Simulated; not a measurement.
# Response to strain in YN

The reference is YN in the rock salt structure (space group Fm-3m, No. 225; a = 4.8561 Å). Axes: x, y, z lie along the cube axes.

Strains are applied to the cell and any free atomic positions relax; under stress the whole cell relaxes.

Level of theory: plane-wave PAW DFT at the PBEsol level (unnamed code 420 eV), no SOC.

Notes on the quantities. energy relative to the base: free energy F.

```tsv
case	energy relative to the base	band gap	volume per atom
base	0 meV/atom	0.08 eV	14.31 Å³
isotropic strain −0.76 %	+4.1 meV/atom	zero	13.99 Å³
isotropic strain +1.64 %	+18 meV/atom	0.16 eV	15.03 Å³
isotropic strain +1.90 %	+23 meV/atom	0.18 eV	15.15 Å³
isotropic strain +2.20 %	+31 meV/atom	0.19 eV	15.28 Å³
uniaxial strain ε_xx = +3.26 %	+14 meV/atom	0.07 eV	14.78 Å³
uniaxial strain ε_yy = −4.08 %	+31 meV/atom	zero	13.73 Å³
uniaxial strain ε_yy = −0.79 %	?	zero	14.20 Å³
uniaxial stress, 2 GPa compression along z	+0.5 meV/atom	zero	14.26 Å³
tensor shear ε_yz = −2.96 %	+20 meV/atom	zero	14.30 Å³
```

Question: What belongs in the blanks?

Answer: 
- uniaxial strain ε_yy = −0.79 %, energy relative to the base: +1.0 meV/atom

A case with no gap was solved on a k-mesh chosen for an insulator, which is coarse for it. Beyond what the load breaks, stability against distortions was not tested. The base started in Pnma and relaxed to Fm-3m at this level. All final runs are without spin polarisation. Gaps under 0.05 eV, about the width of the smearing, are given as zero. The zero or small gap of YN can change with the level of theory.
